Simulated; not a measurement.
Start from BN in the zinc blende structure (space group F-43m, No. 216).

```yaml
crystal:
  lattice:
    - [0.00000, 1.80487, 1.80487]
    - [1.80487, 0.00000, 1.80487]
    - [1.80487, 1.80487, 0.00000]
  atoms:
    - { symbol: N, position: [0.75000, 0.75000, 0.75000] }
    - { symbol: B, position: [0.00000, 0.00000, 0.00000] }
```

Cartesian axes are those of the cell as printed.

All numbers come from r2SCAN (plane waves to 500 eV, PAW, scalar-relativistic without spin-orbit coupling).

Strains are applied to the cell and any free atomic positions relax; under biaxial strain the out-of-plane vector relaxes too.

One change was made to it. Results:

| quantity | base | after |
|---|---|---|
| electron mass | 0.87 mₑ along k, 0.29 mₑ across (at X) | 0.84 mₑ along k, 0.30 mₑ across (at X) |
| pressure (mean of the normal stresses, compression positive) | 0.00 GPa | -12.04 GPa |
| smallest direct gap | 9.59 eV | 9.10 eV |

### Question
Which change produced these results?
(A) biaxial strain +2.31 %, plane normal [110], relaxed out of plane
(B) biaxial strain +2.11 %, plane normal [001], relaxed out of plane
(C) uniaxial strain ε_yy = −2.55 %
(D) isotropic strain −5.31 %

### Answer
B, biaxial strain +2.11 %, plane normal [001], relaxed out of plane. For comparison, the electron mass in the other runs: uniaxial strain ε_yy = −2.55 % gives 0.82 mₑ along k, 0.29 mₑ across (at X); isotropic strain −5.31 % gives 0.82 mₑ along k, 0.28 mₑ across (at X); biaxial strain +2.31 %, plane normal [110], relaxed out of plane gives 0.88 mₑ along k, 0.30 mₑ across (at T).

A biaxial case was relaxed in a doubled cell and then solved in the primitive one. Masses are band curvatures over ±0.01 Å⁻¹ around the edge. Along k means along the line from Γ to the band edge. Whether these cells are dynamically stable was not tested.

The program is a code for electronic structure.
